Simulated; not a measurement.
The parent structure is MgTe in the zinc blende structure (space group F-43m, No. 216; a = 6.509 Å). Axes: x, y, z lie along the cube axes.

All numbers come from Kohn–Sham DFT with the PBE functional, run with PAW and 420 eV plane waves, scalar-relativistic without spin-orbit coupling.

It is then changed as follows: a pure shear with ε_xy = ε_yx = 0.0171, atoms relaxed at fixed cell.

Problem. Predict the stress tensor and what it implies for the stiffness.

Solution. Stress of the strained cell less that of the base (GPa, compression positive):
```
   0.00   -0.59    0.00
  -0.59    0.00    0.00
   0.00    0.00   -0.02
```

Then −Δσ/γ with γ = 2ε = 0.0342 gives secant stiffness values (nonlinear terms included at this strain): C66 ≈ 17 GPa.

Stability against distortions was not tested.
